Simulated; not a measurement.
## Uncharged defects in Al (fcc)

Each row is a formation energy against the perfect crystal and the reservoirs in brackets; V_X is an empty X site, X_Y an X atom on a Y site, X_i an atom off the sites. Values in eV.

Computed with an electronic-structure code (plane waves, PAW), the program's default PAW set, cutoff 420 eV, 500 eV for r2SCAN. The structures are at rest with PBE, within the held lattices; other levels are single points on them. Neutral cells; Fermi-Dirac smearing of at most 0.10 eV in the solids, energies taken to zero width. The lattices are those relaxed with PBE, so at other levels the solids can be strained, which adds to the spread. Larger cells are relaxed from a start prepared with the learned potential CHGNet, on a coarser mesh till forces fall under 0.03 eV/Å, which some starts already meet. A dispersion term (D3(BJ), or D4 for r2SCAN) was computed beside these levels and is taken off wherever the name lacks it. The PAW files were made for PBE and serve at the other functionals too. Space groups of crystals are read within 0.01 Å. Nuclei at rest; no vibrational terms. No structure search was made; lower ones may exist. Spin-orbit coupling is left out. No Hubbard U is applied. No correction for cell size. For some rows: the cell is small for its defects, so this is an ordered compound on the host's lattice rather than an isolated defect. For some rows: mesh and cell size may move defect energies by 0.1 eV or more. For some rows a cell is symmetric and got no random move, so less symmetric positions weren't tried.

```
system                                                                                                            PBE  r2SCAN
--------------------------------------------------------------------------------------------------------------  -----  ------
8 H_i + V_Al (108 sites; V_Al amid 12 Al; H_i amid 3 Al and 3 H; H_i amid 3 Al and 3 H; 1.9 Å apart; H2 (gas))   3.76       ?
Zr_Al (64 sites; Zr (hcp))                                                                                      -1.13   -1.23
H_i + V_Al (108 sites; V_Al amid 12 Al; H_i amid 3 Al; 1.6 Å apart; H2 (gas))                                    1.02    1.13
4 Cu_Al (24 sites; 2.9 Å apart; Al2Cu (I4/mcm)); Al2Cu: no spin                                                  0.92       ?
Pt_Al (64 sites; Pt (fcc))                                                                                      -1.81   -1.83
In_Al (64 sites; In (I4/mmm))                                                                                    0.82    0.69
4 Sc_Al (32 sites; 4.1 Å apart; Sc (hcp))                                                                       -6.76   -7.55
O_i (108 sites; O_i amid 6 Al; O2 (gas))                                                                        -1.99   -2.14
V_Al (108 sites; V_Al amid 12 Al)                                                                                0.65    0.78
Ge_Al (108 sites)                                                                                                0.35       ?
```

**Question.** Fill in the missing entries.

**Answer.** 
- 8 H_i + V_Al (108 sites; V_Al amid 12 Al; H_i amid 3 Al and 3 H; H_i amid 3 Al and 3 H; 1.9 Å apart; H2 (gas)), r2SCAN: 3.43
- 4 Cu_Al (24 sites; 2.9 Å apart; Al2Cu (I4/mcm)); Al2Cu: no spin, r2SCAN: 1.31
- Ge_Al (108 sites), r2SCAN: 0.53

The program is a code for electronic structure.
